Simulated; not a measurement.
Start of a relaxation of (GaAs)1/(InP)1 wurtzite (10-10) superlattice on InP (GaAs and InP held in this type, which need not be the stable form):

```xyz
8
Lattice="4.2077 0.0000 0.0000 0.0000 6.9016 0.0000 0.0000 0.0000 7.0675" Properties=species:S:1:pos:R:3 pbc="T T T"
Ga     0.0000     0.0000     0.0000
As     0.0000     2.5950     0.0000
Ga     2.1038     3.4508     1.1416
As     2.1038     6.0458     1.1416
In     2.1038     0.0000     3.4974
P      2.1038     2.5950     3.4974
In     0.0000     3.4508     4.7117
P      0.0000     6.0458     4.7117
```

These are PBE (plane waves to 420 eV, PAW) values and carry that method's errors. No spin–orbit coupling. Its k-point mesh 7×5×5, Fermi–Dirac width 0.01 eV.

Held fixed: cell quantities a, b, angles; free forces relaxed under 0.02 eV/Å.

**Question.** What does it relax into, and how much energy is released?

**Answer.** The energy falls by 0.308 eV, and the end has space group Pmn2_1, which the start had and the run cannot lower.

```xyz
8
Lattice="4.2077 0.0000 0.0000 0.0000 6.9016 0.0000 0.0000 0.0000 7.0705" Properties=species:S:1:pos:R:3 pbc="T T T"
Ga     0.0000    -0.0439    -0.0437
As     0.0000     2.5020     0.0959
Ga     2.1039     3.4069     1.1857
As     2.1039     5.9527     1.0461
In     2.1039     0.0643     3.5239
P      2.1039     2.6676     3.4525
In     0.0000     3.5150     4.6886
P      0.0000     6.1184     4.7601
```
